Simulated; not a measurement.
A thermal frame of MoSi2 (C11b type), cell Si36Mo18, with the crystal as the starting point, held near 7 GPa [in the run: it stayed crystalline; mean temperature 309 K (target 300 K); density 6.36 g/cm³], from MD with PBE at 300 K. Method: PBE (plane waves, PAW).

| Property | Value |
|---|---|
| plane-wave cutoff | 420 eV |
| k-points | 2x2x2 mesh shifted by half a step |
| Fermi-Dirac width | 0.086 eV |
| spin | not polarised; no spin-orbit coupling |

A check of the k-sampling: on the last frame of the same run a denser mesh moved the PBE forces by 0.049 eV/Å rms, the static pressure by 0.14 GPa and the free energy by 3 meV/atom.

```
CELL_PARAMETERS angstrom
      9.56796     0.00000     0.00000
      0.00000     9.57779     0.00000
      0.00000     0.00000     7.80426
ATOMIC_POSITIONS crystal
  Si 0.13510 0.16490 0.15976
  Si 0.97812 0.99717 0.33245
  Si 0.96968 0.00072 0.67432
  Si 0.14290 0.15586 0.82508
  Mo 0.97349 0.99918 0.00364
  Mo 0.13867 0.17073 0.49617
  Si 0.14128 0.50544 0.15855
  Si 0.97554 0.33107 0.33598
  Si 0.97708 0.32926 0.65399
  Si 0.15239 0.49455 0.83325
  Mo 0.98237 0.33466 0.00116
  Mo 0.14169 0.50539 0.49977
  Si 0.13267 0.83745 0.16433
  Si 0.97337 0.66406 0.34273
  Si 0.98044 0.66954 0.66517
  Si 0.13783 0.83625 0.83302
  Mo 0.97250 0.66684 0.99781
  Mo 0.14909 0.83694 0.50045
  Si 0.47132 0.17439 0.16228
  Si 0.29852 0.00546 0.34136
  Si 0.32429 0.99445 0.67842
  Si 0.47338 0.16564 0.83544
  Mo 0.31682 0.00393 0.01086
  Mo 0.47881 0.16458 0.49887
  Si 0.47830 0.50826 0.16358
  Si 0.31115 0.33350 0.33094
  Si 0.30108 0.32668 0.66379
  Si 0.47200 0.50259 0.84296
  Mo 0.31235 0.33368 0.00108
  Mo 0.47308 0.50025 0.50156
  Si 0.47509 0.83673 0.16391
  Si 0.30341 0.65082 0.32963
  Si 0.31488 0.67678 0.66589
  Si 0.47537 0.82916 0.82711
  Mo 0.30237 0.67152 0.00095
  Mo 0.47946 0.83497 0.49436
  Si 0.79722 0.16753 0.15451
  Si 0.64045 0.00356 0.33203
  Si 0.64660 0.00999 0.65624
  Si 0.82030 0.17976 0.82920
  Mo 0.64293 0.00362 0.00720
  Mo 0.81305 0.16262 0.49271
  Si 0.80820 0.49046 0.16218
  Si 0.63676 0.33216 0.32981
  Si 0.63269 0.33249 0.66918
  Si 0.80839 0.50996 0.82302
  Mo 0.64252 0.33451 0.99379
  Mo 0.80517 0.50102 0.49809
  Si 0.80826 0.83790 0.16731
  Si 0.64691 0.65963 0.33829
  Si 0.64424 0.66760 0.66445
  Si 0.80159 0.84032 0.83779
  Mo 0.64447 0.66997 0.00881
  Mo 0.81114 0.83174 0.50477
```

Task: Give the forces on all atoms (eV/Å), the static pressure (no kinetic part).

Result: 
| atom | Fx Fy Fz |
|---|---|
| Si1 | 0.595 0.437 0.229 |
| Si2 | -0.468 0.284 0.636 |
| Si3 | 0.342 -0.363 -1.222 |
| Si4 | 0.164 0.642 1.032 |
| Mo5 | 0.372 0.505 -0.894 |
| Mo6 | 0.764 -0.817 0.484 |
| Si7 | -0.427 -0.434 0.377 |
| Si8 | 0.081 0.383 -0.610 |
| Si9 | -0.122 0.895 0.785 |
| Si10 | -0.918 0.676 -0.097 |
| Mo11 | -0.964 -0.185 -0.795 |
| Mo12 | 0.118 -1.055 0.227 |
| Si13 | 0.962 -0.642 0.153 |
| Si14 | 0.021 0.310 -0.767 |
| Si15 | -0.180 -0.117 0.181 |
| Si16 | 0.230 -0.204 0.372 |
| Mo17 | 0.226 0.162 0.189 |
| Mo18 | -1.059 0.018 0.342 |
| Si19 | 0.515 -0.709 0.407 |
| Si20 | 1.129 -0.453 -0.436 |
| Si21 | -0.917 0.236 -1.274 |
| Si22 | 0.418 0.160 0.133 |
| Mo23 | -1.767 -0.411 -1.650 |
| Mo24 | -0.919 0.884 0.195 |
| Si25 | -0.154 -0.433 0.095 |
| Si26 | -0.381 0.134 0.422 |
| Si27 | 0.768 0.576 -0.181 |
| Si28 | 0.131 0.087 -0.686 |
| Mo29 | -0.586 0.123 -0.356 |
| Mo30 | 0.129 -0.191 -0.076 |
| Si31 | 0.047 -0.151 0.442 |
| Si32 | 0.474 1.801 0.458 |
| Si33 | -0.592 -0.845 -0.435 |
| Si34 | 0.772 0.303 1.182 |
| Mo35 | 1.154 -0.261 -0.325 |
| Mo36 | -0.318 -0.324 0.914 |
| Si37 | 1.200 0.131 0.850 |
| Si38 | 0.080 -0.447 0.040 |
| Si39 | -0.137 -0.865 0.801 |
| Si40 | -0.948 -0.572 0.320 |
| Mo41 | -0.254 -0.323 -1.591 |
| Mo42 | -0.666 0.997 0.656 |
| Si43 | 0.346 0.802 -0.078 |
| Si44 | 0.424 0.222 0.644 |
| Si45 | 0.657 0.185 -0.684 |
| Si46 | 0.191 -0.589 1.014 |
| Mo47 | 0.086 0.286 0.362 |
| Mo48 | 0.421 -0.968 0.238 |
| Si49 | -0.052 -0.592 0.201 |
| Si50 | -0.350 0.847 -0.292 |
| Si51 | -0.301 0.180 -0.025 |
| Si52 | 0.274 -0.460 -0.109 |
| Mo53 | -0.658 -0.408 -1.380 |
| Mo54 | 0.044 0.553 -0.419 |
- static pressure (no kinetic part): 6.61 GPa
